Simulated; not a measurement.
Consider a periodic stack without vacuum, WC-type MoN (1 0 0) on germanium (0 0 1) (film strained to the substrate, started from cuts of the bulks and a machine-learned relaxation; slabs Ge12 and Mo8N8, which can lie off the formulas): substrate slab Ge12, film Mo8N8, surface cells [[1, 0], [1, 1]] and [[-1, 1], [-1, -1]], film strained by +0.3 and +1.0 %, outermost planes Ge/Ge and N/Mo as cut, which need not be the usual terminations and can put a slab off its formula. Its start:

```yaml
crystal:
  lattice:
    - [4.07294, 0.00000, -0.03781]
    - [0.00000, 4.07294, -0.01426]
    - [-1.62774, -1.45203, 26.91049]
  atoms:
    - { symbol: Ge, position: [0.02458, 0.10700, 0.06871] }
    - { symbol: Ge, position: [0.50989, 0.84936, 0.03518] }
    - { symbol: Ge, position: [0.56628, 0.58118, 0.17985] }
    - { symbol: Ge, position: [0.04511, 0.61088, 0.12612] }
    - { symbol: Ge, position: [0.10143, 0.10375, 0.28822] }
    - { symbol: Ge, position: [0.57816, 0.09337, 0.23397] }
    - { symbol: Ge, position: [0.64886, 0.65938, 0.39626] }
    - { symbol: Ge, position: [0.12136, 0.62472, 0.34236] }
    - { symbol: Ge, position: [0.24017, 0.20464, 0.50230] }
    - { symbol: Ge, position: [0.70949, 0.18109, 0.44936] }
    - { symbol: Ge, position: [0.81674, 0.77303, 0.60810] }
    - { symbol: Ge, position: [0.29123, 0.72558, 0.55552] }
    - { symbol: Mo, position: [0.62109, 0.55544, 0.69315] }
    - { symbol: Mo, position: [0.11890, 0.05622, 0.69323] }
    - { symbol: N, position: [0.61050, 0.04926, 0.66545] }
    - { symbol: N, position: [0.10052, 0.54088, 0.66595] }
    - { symbol: Mo, position: [0.90975, 0.84066, 0.78406] }
    - { symbol: Mo, position: [0.40998, 0.34124, 0.78466] }
    - { symbol: N, position: [0.89748, 0.32943, 0.75515] }
    - { symbol: N, position: [0.39836, 0.82960, 0.75516] }
    - { symbol: Mo, position: [0.19883, 0.12369, 0.87709] }
    - { symbol: Mo, position: [0.70232, 0.62283, 0.87749] }
    - { symbol: N, position: [0.18878, 0.61244, 0.84680] }
    - { symbol: N, position: [0.68874, 0.11100, 0.84670] }
    - { symbol: Mo, position: [0.50062, 0.38999, 0.96719] }
    - { symbol: Mo, position: [0.99106, 0.91581, 0.96939] }
    - { symbol: N, position: [0.47729, 0.88653, 0.93820] }
    - { symbol: N, position: [0.98469, 0.39989, 0.94139] }
```

The start was prepared with a machine-learned potential, and the result is one local minimum, with the in-plane cell held and forces under 0.04 eV/Å; the film can end far from its bulk form.

The numbers are results of PBE (plane waves to 420 eV, PAW), not measurements. Scalar-relativistic, without spin–orbit coupling; the runs are not spin-polarised; PBE gaps are too small against experiment, and bulk germanium has no gap at all at this level, so the substrate screens fields more like a semimetal than like the real semiconductor. Its k-point mesh 8×8×1, Fermi–Dirac width 0.05 eV.

**Question.** Predict the relaxed interface.

**Answer.** 
| Property | Value |
|---|---|
| interface area | 16.6 Å² |
| period | 27.62 Å |
| heights between the nearest atoms of the two slabs at the two interfaces | 1.70 and 1.90 Å |
| Ge–Mo contacts across the interfaces within 1.22 times the sum of covalent radii | 5, mean 2.77 Å |
| Ge–N contacts across the interfaces within 1.22 times the sum of covalent radii | 1, mean 1.98 Å |
| slope of the mean potential energy in the substrate | -1.2 MV/cm × e |
